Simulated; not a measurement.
Abridged output:

```
Relaxation: its limit of steps is 50 (relax.max_steps)
Pseudopotential: Y, paw, valence charge 11
Crystal: 2 atoms, lattice volume = 65.060 Å³
Basis set: ecut = 420 eV, 1259 PW (Γ), exchange–correlation on 50×50×80 points (8 copies of the dense FFT grid, shifted against one another)
Bands: 15, of which v1, the nominal top of the filled ones, is band 11 counted from 1 (10 counted from 0)
Symmetry: 2 space group operations
k-points: 1624 of 3240
Functional: x = pbe(κ = 0.804, μ = 0.2195149727645171), c = pbe(β = 0.06672455060314922)
SCF iter   1: F=—  HF=-7697.384908 eV  |F-HF|=—  |Δ(HF+E_count)|=         —  Δρ=1.58e-3  dr2=1.21e-3  ethr=1.77e-3  ⟨swp⟩=4.3  Hψ=106158  notcnv=0
SCF iter   2: F=—  HF=-7697.385355 eV  |F-HF|=—  |Δ(HF+E_count)|=   4.46e-4  Δρ=1.03e-3  dr2=5.08e-4  ethr=5.49e-6  ⟨swp⟩=2.4  Hψ=58059  notcnv=0
SCF 1 converged in 8 iterations: F = -7697.385688 eV  dr2 = 5.55e-11
relax step   1: F+E_penalty+E_count = -7697.38568827 eV  Δ(F+E_penalty+E_count) = +0.000e0 eV  max|allowed force component| = 9.675e-3 eV/Å  Δτ_max = 0.0000 Å  (8 SCF iters, accepted)
Crystal: 2 atoms, lattice volume = 65.060 Å³
SCF iter   1: F=—  HF=-7697.385770 eV  |F-HF|=—  |Δ(HF+E_count)|=         —  Δρ=1.76e-4  dr2=1.63e-5  ethr=6.53e-8  ⟨swp⟩=2.7  Hψ=96887  notcnv=0
SCF iter   2: F=—  HF=-7697.385763 eV  |F-HF|=—  |Δ(HF+E_count)|=   6.63e-6  Δρ=1.05e-4  dr2=7.06e-6  ethr=6.53e-8  ⟨swp⟩=1.0  Hψ=24360  notcnv=0
SCF 2 converged in 5 iterations: F = -7697.385764 eV  dr2 = 9.69e-11
relax step   2: F+E_penalty+E_count = -7697.38576436 eV  Δ(F+E_penalty+E_count) = -7.609e-5 eV  max|allowed force component| = 4.210e-3 eV/Å  Δτ_max = 0.0064 Å  (5 SCF iters, accepted)
SCF converged after 5 iterations
Free energy (F): -7697.385764 eV
Internal energy: -7697.263255 eV  (E = F + TS)
E sigma→0 (E₀):  -7697.324510 eV
Entropy (-TS):   -0.122509 eV (-61.255 meV/atom)
Fermi energy:    9.444876 eV
--- Forces (eV/Å), atoms counted from 1 ---
  atom   1  Y      0.00090713    -0.00106353    -0.00421023
  atom   2  Y     -0.00090713     0.00106353     0.00421023
--- Stress (GPa, compression-positive) ---
        0.718243       0.050742      -1.026685
        0.050742       0.719663       0.497399
       -1.026685       0.497399       0.110697
  P = ⅓ Tr σ = 0.5162 GPa (5.162 kbar)
--- Relaxed structure (2 steps of the walk, 2 accepted, 0 SCFs on fresh bases) ---
  atoms:
    - { symbol: Y, position: [0.3328585325151714, 0.668147888377367, 0.7500271315127627] }
    - { symbol: Y, position: [0.6671414674848286, 0.33185211162263295, 0.2499728684872373] }
```

Q: What was computed, and what are the main results?

A: Y, 2 atoms in the cell, with DFT with PBE, PAW potentials and a 420 eV plane-wave cutoff, without spin-orbit coupling. The last SCF converged to F = -7697.385764 eV, or -3848.6929 eV per atom, at a pressure of 0.52 GPa. The total energy compares only with runs of the same code, potentials and settings.

The cells carry an imposed strain or load. Stability against distortions was not tested. All final runs are without spin polarisation. The cell was made from Y in the hcp (Mg type) structure (space group P6_3/mmc, No. 194) by this change: strain tensor (xx, yy, zz, yz, xz, xy) = (−0.90, −0.77, +0.48, −1.05, +2.17, −0.02) %.

Keys are those of the program.
